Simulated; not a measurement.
The starting structures come from a database of crystals and need not be the phases stable at ambient conditions.

By PBEsol, the system below comes out a metal.

A figure of merit of an interconnect metal is its ballistic conductance per area.

Consider the following.

```
La
1.0
    3.76370     0.00000     0.00000
   -1.88185     3.25946     0.00000
    1.88185     1.08649     3.07304
La
1
Direct
  0.00000   0.00000   0.00000
```

The cell is taken as given; by PBEsol it stands under a pressure of -2.6 GPa.

The current flows along the normal of the first two printed cell vectors, the (111) plane of the conventional cell. No spin-orbit coupling; the value is a mean over 0.1 eV about the Fermi level.

Q: Estimate the ballistic conductance per area that PBEsol returns for this system.

A: 0.93 × 10¹⁵ S/m² for both spins.
